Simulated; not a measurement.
A bare Mo wire along [111], 19 atoms a period, stretched and compressed along its axis from its relaxed period of 2.672 Å, atoms relaxed at each length.

All values below come from PBE (plane waves to 420 eV, PAW). Mesh 1×1×22. No spin polarisation, so a magnetic state wasn't tested. Isolated but for its images some 11 Å away. An idealised model, cut from the bulk lattice. Symmetry and one short period hold its shape; lower forms weren't sought. Values not marked SOC lack spin–orbit coupling. Buckling under compression is shut out by symmetry and the short period. Energies are free energies at a Fermi–Dirac width of 0.05 eV, from the unstrained cell.

```json
[
 {"strain (%)": "-3.0", "energy (meV a period)": "+265", "axial force (nN)": "-10.97"},
 {"strain (%)": "-1.5", "energy (meV a period)": "+64", "axial force (nN)": "-5.29"},
 {"strain (%)": "0.0", "energy (meV a period)": "0", "axial force (nN)": "-0.02"},
 {"strain (%)": "+1.5", "energy (meV a period)": "___", "axial force (nN)": "___"},
 {"strain (%)": "+3.0", "energy (meV a period)": "+216", "axial force (nN)": "+8.24"},
 {"strain (%)": "+6.0", "energy (meV a period)": "___", "axial force (nN)": "___"}
]
```

Fill in the missing entries.


- +6.0, energy (meV a period): +782
- +6.0, axial force (nN): +13.97
- +1.5, energy (meV a period): +56
- +1.5, axial force (nN): +4.42
